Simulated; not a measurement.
Start of a relaxation of cubic perovskite SrTiO3, (001) cell, strained to SrHfO3 +2.0% (untilted and non-polar, as the cell's symmetry holds it, where a distortion can lie lower; held in plane at the lattice of SrHfO3 strained by +2 %):

```xyz
5
Lattice="4.2334 0.0000 0.0000 0.0000 4.2334 0.0000 0.0000 0.0000 3.7514" Properties=species:S:1:pos:R:3 pbc="T T T"
Sr     0.0000     0.0000     0.0000
O      2.1167     2.1167     0.0000
Ti     2.1167     2.1167     1.8757
O      2.1167     0.0000     1.8757
O      0.0000     2.1167     1.8757
```

Method: PBE (plane waves to 420 eV, PAW). Spin–orbit coupling is left out; the runs are not spin-polarised. Its k-point mesh 7×7×8, Fermi–Dirac width 0.01 eV.

Held fixed: cell quantities a, b, angles; free forces relaxed under 0.01 eV/Å.

Problem. What does it relax into, and how much energy is released?

Solution. The energy falls by 0.010 eV, and the end has space group P4/mmm, which the start had and the run cannot lower.

```xyz
5
Lattice="4.2334 0.0000 0.0000 0.0000 4.2334 0.0000 0.0000 0.0000 3.7942" Properties=species:S:1:pos:R:3 pbc="T T T"
Sr     0.0000     0.0000     0.0000
O      2.1167     2.1167     0.0000
Ti     2.1167     2.1167     1.8971
O      2.1167     0.0000     1.8971
O      0.0000     2.1167     1.8971
```
